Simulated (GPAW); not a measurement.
# Input and output of a self-consistent single point for the (001) slab of Hf (cut from a parent of space group no. 194; 2 atoms in the cell) (GPAW)

Computed with PBE, GPAW PAW datasets PBE (gpaw-data 1.0.1) (plane waves; GPAW).

The input file:

```python
from ase import Atoms
from ase.units import GPa
from gpaw import GPAW

atoms = Atoms(['Hf', 'Hf'],
              cell=[[3.205950, 0.000000, 0.000000],
                    [-1.602975, 2.776434, 0.000000],
                    [0.000000, 0.000000, 16.537596]],
              scaled_positions=[[0.666667, 0.333333, 0.423278],
                                [0.333333, 0.666667, 0.576722]],
              pbc=True)

calc = GPAW(mode={'name': 'pw', 'ecut': 600},
            xc='PBE',
            kpts={'size': (6, 6, 1), 'gamma': True},
            occupations={'name': 'fermi-dirac', 'width': 0.1},
            nbands=-8,
            convergence={'density': 1e-05, 'energy': 1e-05},
            symmetry={'symmorphic': False, 'tolerance': 0.0005},
            maxiter=120,
            txt='-')

atoms.calc = calc

energy = atoms.get_potential_energy()
print('Energy (eV):', round(energy, 6))
forces = atoms.get_forces()
print('Forces (eV/Ang):')
print(forces.round(5))
stress = atoms.get_stress()
print('Stress (GPa, Voigt):', (stress / GPa).round(4))
```

Output, abridged:

```
Input parameters:
  convergence: {density: 1e-05,
                energy: 1e-05}
  kpts: {gamma: True,
         size: (6, 6, 1)}
  maxiter: 120
  mode: {ecut: 600,
         name: pw}
  nbands: -8
  occupations: {name: fermi-dirac,
                width: 0.1}
  symmetry: {symmorphic: False,
             tolerance: 0.0005}
  xc: PBE

species:
  Hf:
    name: Hafnium
    Z: 72.0
    valence: 12
    core: 60
    charge: 0.0
    file: Hf.PBE.gz

    # Using partial waves for Hf as LCAO basis

Reference energy: -819772.230551  # eV

Spin-paired calculation

Convergence criteria:
 Maximum [total energy] change in last 3 cyles: 1e-05 eV / valence electron
 Maximum integral of absolute [dens]ity change: 1e-05 electrons / valence electron
 Maximum integral of absolute [eigenst]ate change: 4e-08 eV^2 / valence electron
 Maximum number of scf [iter]ations: 120

Symmetries present (total): 12
Symmetries with fractional translations: 0
36 k-points: 6 x 6 x 1 Monkhorst-Pack grid + [1/12,1/12,0.000000]
7 k-points in the irreducible part of the Brillouin zone
       k-points in crystal coordinates                weights
   0:     0.00000000    0.00000000    0.00000000          1/36
   1:     0.16666667    0.00000000    0.00000000          6/36
   2:     0.33333333   -0.16666667    0.00000000          6/36
   3:     0.33333333    0.00000000    0.00000000          6/36
   4:     0.33333333    0.33333333    0.00000000          2/36
   5:     0.50000000    0.33333333    0.00000000         12/36
   6:     0.50000000    0.50000000    0.00000000          3/36

Wave functions: Plane wave expansion
  Cutoff energy: 600.000 eV
  Number of coefficients (min, max): 4886, 4963
  Pulay-stress correction: 0.000000 eV/Ang^3 (de/decut=0.000000)

Occupation numbers: Fermi-Dirac:
  width: 0.1000  # eV

Eigensolver

Densities:
  Coarse grid: 20*20*96 grid
  Fine grid: 40*40*192 grid
  Total Charge: 0.000000

Density mixing:
  Method: separate
  Backend: pulay
  Linear mixing parameter: 0.05
  old densities: 5
  Damping of long wavelength oscillations: 50

Hamiltonian:
  XC and Coulomb potentials evaluated on a 40*40*192 grid
  External potential:
    NoExternalPotential

XC parameters: PBE with 2 nearest neighbor stencil

Number of atoms: 2
Number of atomic orbitals: 26
Number of bands in calculation: 20
Number of valence electrons: 24
Bands to converge: occupied

Density initialized from atomic densities
  20 bands from LCAO basis set

Atomic positions and initial magnetic moments

Positions:
   0 Hf     1.602977    0.925477    7.000001    ( 0.0000,  0.0000,  0.0000)
   1 Hf    -0.000002    1.850957    9.537595    ( 0.0000,  0.0000,  0.0000)

Unit cell:
           periodic     x           y           z      points  spacing
  1. axis:    yes    3.205950    0.000000    0.000000    20     0.1388
  2. axis:    yes   -1.602975    2.776434    0.000000    20     0.1388
  3. axis:    yes    0.000000    0.000000   16.537596    96     0.1723

  Lengths:   3.205950   3.205950  16.537596
  Angles:   90.000000  90.000000 120.000001

Effective grid spacing dv^(1/3) = 0.1565

     iter     time        total  log10-change:
                         energy   eigst   dens
iter:   1 --:--:--   -13.648865
iter:   2 --:--:--   -13.412056   -1.12  -1.15
iter:   3 --:--:--   -13.081625   -0.78  -1.21
iter:   4 --:--:--   -13.002236   -1.93  -1.43
iter:   5 --:--:--   -13.001487   -1.37  -1.51
iter:   6 --:--:--   -13.001141   -1.89  -2.03
iter:   7 --:--:--   -12.977057   -2.18  -2.03
iter:   8 --:--:--   -12.977384   -3.15  -2.39
iter:   9 --:--:--   -12.980023   -2.90  -2.63
iter:  10 --:--:--   -12.976703   -3.04  -2.52
iter:  11 --:--:--   -12.976716   -3.90  -3.39
iter:  12 --:--:--   -12.976711c  -4.12  -3.42
iter:  13 --:--:--   -12.976683c  -4.61  -3.23
iter:  14 --:--:--   -12.976675c  -4.74  -3.41
iter:  15 --:--:--   -12.976673c  -5.04  -3.85
iter:  16 --:--:--   -12.976669c  -5.41  -4.16
iter:  17 --:--:--   -12.976646c  -5.71  -4.24
iter:  18 --:--:--   -12.976649c  -5.99  -4.41
iter:  19 --:--:--   -12.976655c  -6.23  -4.51
iter:  20 --:--:--   -12.976654c  -6.48  -4.85
iter:  21 --:--:--   -12.976655c  -6.72  -4.88
iter:  22 --:--:--   -12.976656c  -6.96  -5.02c
iter:  23 --:--:--   -12.976657c  -7.22  -5.28c
iter:  24 --:--:--   -12.976657c  -7.48c -5.32c

Converged after 24 iterations.

Dipole moment: (0.000000, -0.000000, -0.000000) |e|*Ang

Energy contributions relative to reference atoms: (reference = -819772.230551)

Kinetic:         -2.867296
Potential:       +1.420935
External:        +0.000000
XC:             -10.485707
Entropy (-ST):   -0.143000
Local:           -0.973089
SIC:             +0.000000
--------------------------
Free energy:    -13.048157
Extrapolated:   -12.976657

Showing only first 2 kpts
 Kpt  Band  Eigenvalues  Occupancy
  0    10      0.01336    1.60492
  0    11      0.48216    0.07209
  0    12      0.85881    0.00173
  0    13      1.34361    0.00001

  1    10     -0.17448    1.92748
  1    11      0.10144    1.25473
  1    12      0.52644    0.04690
  1    13      1.10031    0.00015

Fermi level: 0.15353

No gap
No difference between direct/indirect transitions
Energy (eV): -12.976657

Forces in eV/Ang:
  0 Hf   -0.00000    0.00000    1.08756
  1 Hf   -0.00000   -0.00000   -1.08756

Stress tensor:
     0.015827     0.000000     0.000000
     0.000000     0.015827     0.000000
     0.000000     0.000000     0.018747
Stress (GPa, Voigt): [2.5358 2.5358 3.0036 0.     0.     0.    ]
```

The run converged in 24 iterations. GPAW prints stress with tension positive.

The starting cell has typed, rounded lattice constants, without a prior relaxation at this level. The slab is cut from that crystal, and its faces are unrelaxed. Its lattice was rescaled by up to half a per cent. Spin-orbit coupling is off. Forces in this geometry exceed 1 eV/Å.
